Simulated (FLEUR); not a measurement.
## Several settings converged on NiSi2 (I4mm, 3 atoms in the cell)

```
CELL_PARAMETERS angstrom
      0.00000     2.69688     2.69688
      2.69688     0.00000     2.69688
      2.69688     2.69688     0.00000
ATOMIC_POSITIONS crystal
  Si 0.25000 0.25000 0.25000
  Si 0.75000 0.75000 0.75000
  Ni 0.00927 0.00927 0.99073
```

Base method: PBE, all-electron FLAPW (FLEUR), scalar-relativistic valence.

Base settings: Kmax = 4.1 1/bohr; GmaxXC = 14.3 1/bohr; xcFunctional = pbe; jspins = 1; l_soc = F; mode = hist; fermiSmearingEnergy = 0.00367493 Htr; mesh (inpgen div1-3) = 5 5 5; inpgen gamma flag = false; Gmax = 14.3 1/bohr.

Core times come from one kind of shared machine, to one figure; runs under 30 s give none.

**The k-point mesh**

Moved along: kpt_gamma.

Only quantities that move along the ladder and can be compared are tabulated.

```csv
kpt_div,free energy less the last step's (meV/atom),largest difference of a force vector from the last step's (eV/Å),core time / last (rough)
2 2 2,384.86,0.163,–
4 4 4,34.60,0.004,0.2
5 5 5,14.14,0.013,0.3
7 7 7,-3.86,0.003,0.5
9 9 9,0.34,0.003,0.9
10 10 10,0.00,0.000,1
```

Coarsest kpt_div that holds the free energy within 1 meV/atom of the last step, with all finer ones: 9 9 9; the step before is off by 3.9 meV/atom.

Coarsest kpt_div that holds the forces within 0.02 eV/Å of the last step, with all finer ones: 4 4 4, at about 0.2 of the last step's time; the step before is off by 0.16 eV/Å.

**The k-point mesh at a smearing width of 0.05 eV**

In this ladder: fermiSmearingEnergy = 0.00183747 Htr; kpt_gamma = true.

The second cell is the first with its lattice scaled by 0.98.

Only quantities that move along the ladder and can be compared are tabulated.

| kpt_div | free energy less the last step's (meV/atom) | energy of the compressed cell less the first (meV/atom) | core time / last (rough) |
|---|---|---|---|
| 4 4 4 | 37.87 | 52.73 | 0.2 |
| 6 6 6 | 2.02 | 54.64 | 0.3 |
| 8 8 8 | 1.10 | 48.58 | 0.6 |
| 10 10 10 | 0.00 | 51.74 | 1 |

Coarsest kpt_div that holds the energy of the compressed cell less the first within 2 meV/atom: not settled: the last two steps still differ by 3.2 meV/atom, over half the tolerance, so the ladder does not show it.

Coarsest kpt_div that holds the free energy within 5 meV/atom of the last step, with all finer ones: 6 6 6, at about 0.3 of the last step's time; the step before is off by 38 meV/atom.

On the base run: the starting cell has typed, rounded lattice constants, without a prior relaxation at this level. Its lattice was rescaled by up to half a per cent. One atom was moved a little off its site on purpose. Spin polarisation is off. Values depend on the basis (sphere radii, cutoffs, local orbitals), which need not be converged.
